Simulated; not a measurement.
Response to strain in SnTe

The reference is SnTe in the rock salt structure (space group Fm-3m, No. 225; a = 6.370 Å). Axes: x, y, z lie along the cube axes.

Strains are applied to the cell and any free atomic positions relax.

The values are results of an electronic-structure code, r2SCAN, PAW, cutoff 500 eV, no spin-orbit coupling, not measurements.

Notes on the quantities. pressure: mean of the normal stresses, compression positive; energy relative to the base: free energy F.

```
case                         pressure  energy relative to the base  band gap  volume per atom
---------------------------  --------  ---------------------------  --------  ---------------
base                          0.0 GPa                   0 meV/atom   0.13 eV         32.30 Å³
tensor shear ε_xy = +1.71 %   0.0 GPa                +2.2 meV/atom      zero         32.29 Å³
tensor shear ε_xy = +1.14 %   0.0 GPa                          ___      zero         32.30 Å³
tensor shear ε_xy = +1.43 %   0.0 GPa                          ___      zero         32.30 Å³
tensor shear ε_xy = +0.57 %  0.00 GPa                +0.2 meV/atom   0.06 eV         32.30 Å³
tensor shear ε_xy = +0.86 %   0.0 GPa                          ___      zero         32.30 Å³
tensor shear ε_xy = +0.29 %  0.00 GPa                +0.1 meV/atom   0.10 eV         32.30 Å³
tensor shear ε_xy = +2.00 %   0.0 GPa                +2.9 meV/atom      zero         32.29 Å³
```

**Question.** Some entries are withheld; estimate them.

**Answer.** 
- tensor shear ε_xy = +1.14 %, energy relative to the base: +1.0 meV/atom
- tensor shear ε_xy = +1.43 %, energy relative to the base: +1.5 meV/atom
- tensor shear ε_xy = +0.86 %, energy relative to the base: +0.5 meV/atom

With Te present, leaving out spin-orbit coupling can change the band edges. No phonon test of stability was made. The final runs are not spin-polarised. Gaps under 0.05 eV, about the width of the smearing, are given as zero. A zero or small gap of SnTe can be the functional's error rather than a property of the material.
